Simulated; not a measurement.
DFT, PBE, plane waves, the program's default PAW files: Bi3Te2S, long cell, atoms displaced (from the phase in space group 164, mp-1103410) (S4Te8Bi12), 24 atoms. Basis and mesh were picked for this test and aren't claimed converged.

```yaml
cell: 4.38, 4.38, 49.18 Å; 90, 90, 120°
distance_to_the_nearest_atom: 2.77 to 3.24 Å
task: single point
k mesh: 4×4×1
hamiltonian.xc: pbe
kind_of_files: paw
scf.occupations.method: fermi_dirac
scf.occupations.width: 0.05 eV
scf.initial_density.chi_scale: 0.1
output.forces: true
binding of workers (--pin): off
k-point pools (--kpoint-pools): 1
memory maximum (--max-ram): 8GiB
accuracy: medium (default)
basis.precision: auto (default)
basis.xc_grid: 2 (default)
scf.eigensolver.kind: auto (default)
scf.convergence.dr2_threshold: 8.16475e-07 (default)
scf.lower_state_search: light (default)
k-points after symmetry: 10
bands_at_the_start: 190
electrons: 332
plane waves at Γ: 16095
cutoff (eV): 420
FFT grid: 30×30×360
symmetry_operations: 1
```

Settings of this run: scf.mixing.algorithm = auto, scf.mixing.preconditioner = none; 4 threads.

```tsv
iteration	dr2 (eV)	Hψ
1	5.59e3	10488
2	4.74e5	87755
3	9.17e3	57374
4	1.40e5	44367
5	3.39e3	30659
6	5.73e3	16539
7	2.71e2	10235
8	7.09e1	3793
9	9.61e1	2591
10	2.96e1	5241
11	2.84e1	3707
12	6.48e0	3106
13	4.39e0	3059
14	2.53e0	3930
15	1.11e0	2346
16	8.99e-2	2504
17	4.85e-2	2392
18	3.97e-2	2294
19	7.24e-2	2167
20	4.81e-3	2098
21	1.46e-3	2317
22	3.20e-3	2249
23	2.71e-3	2234
24	3.53e-4	2047
25	7.58e-4	2346
26	2.60e-4	2097
27	2.59e-4	1936
28	1.55e-4	1927
29	1.13e-5	2321
30	6.24e-6	2173
31	2.74e-6	2222
32	3.79e-6	2262
33	5.81e-6	2030
34	9.52e-7	2008
35	7.67e-7	12263
```

It converged after 35 SCF iterations.

The cycle is slow. Which setting should be changed?

One answer among several that fit: scf.mixing.preconditioner = auto (default) (15 SCF iterations) or scf.mixing.preconditioner = kerker_dos (16 SCF iterations) or scf.mixing.preconditioner = kerker (18 SCF iterations), all else kept. The other changes of this size gave: scf.mixing.preconditioner = local_kerker (27). In that run the program took: scf.mixing.algorithm MSR1, scf.eigensolver.kind band_cg, --slots 4. The first change moves the result by: energy under 0.001 meV/atom, forces (largest component) 0.20 meV/Å. Counts are of single runs.

Keys are those of the program.
